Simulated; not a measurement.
(GaP)11/(InP)3 zinc blende (001) superlattice on GaAs, space group P-4m2.

```
CELL_PARAMETERS angstrom
      4.06417     0.00000     0.00000
      0.00000     4.06417     0.00000
      0.00000     0.00000    38.38319
ATOMIC_POSITIONS crystal
  Ga 0.00000 0.00000 0.00160
  P  0.50000 0.00000 0.03614
  Ga 0.50000 0.50000 0.07062
  P  0.00000 0.50000 0.10512
  Ga 0.00000 0.00000 0.13960
  P  0.50000 0.00000 0.17409
  Ga 0.50000 0.50000 0.20857
  P  0.00000 0.50000 0.24306
  Ga 0.00000 0.00000 0.27754
  P  0.50000 0.00000 0.31202
  Ga 0.50000 0.50000 0.34651
  P  0.00000 0.50000 0.38099
  Ga 0.00000 0.00000 0.41548
  P  0.50000 0.00000 0.44996
  Ga 0.50000 0.50000 0.48445
  P  0.00000 0.50000 0.51893
  Ga 0.00000 0.00000 0.55342
  P  0.50000 0.00000 0.58790
  Ga 0.50000 0.50000 0.62240
  P  0.00000 0.50000 0.65688
  Ga 0.00000 0.00000 0.69142
  P  0.50000 0.00000 0.72561
  In 0.50000 0.50000 0.76612
  P  0.00000 0.50000 0.80629
  In 0.00000 0.00000 0.84651
  P  0.50000 0.00000 0.88673
  In 0.50000 0.50000 0.92690
  P  0.00000 0.50000 0.96741
```

These are PBE (plane waves to 420 eV, PAW) values and carry that method's errors. No spin–orbit coupling; PBE gaps are too small against experiment. Its k-point mesh 6×6×1, Fermi–Dirac width 0.01 eV.

Task: List the levels next to the gap at Γ of this cell's own (folded) zone, from the top of the valence band (the table ends after a fixed count of bands, which can cut a degenerate set).

Result: 
| band | E − E_v (eV) |
|---|---|
| v4 | -0.406 |
| v3 | -0.096 |
| v2 | -0.096 |
| v1 | 0.000 |
| c1 | 0.867 |
| c2 | 1.111 |
| c3 | 1.116 |
| c4 | 1.207 |
